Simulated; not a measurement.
## Defect calculation: C on the Se site + 1 H in monolayer 1H WSe2

These are PBE, PAW (plane waves to 420 eV) values and carry that method's errors. Details: 48-site cell; 3×3×1 Γ-centred k-points; start: the Se site; H antibonding at the neighbour; no spin–orbit coupling; not converged in cell size.

Neighbours after relaxation, in Å: of the C atom: W 2.02, W 2.04, W 2.04, Se 2.81; of the H atom: W 1.91, W 1.91, W 2.08.

The name describes the start; the neighbours show where the atoms ended.

| charge | moment (μB) | point group | largest move off a lattice site (Å) |
|---|---|---|---|
| 0 | 1.0 | Cs | 0.79 |

Point groups are those of the whole cell at tolerances of 0.03 and 0.1 Å ("near" where only the looser one holds); none is given for unsettled states.

Not the lowest form: the same atoms on another site or from another start ended lower, by 1.46 eV at charge 0.
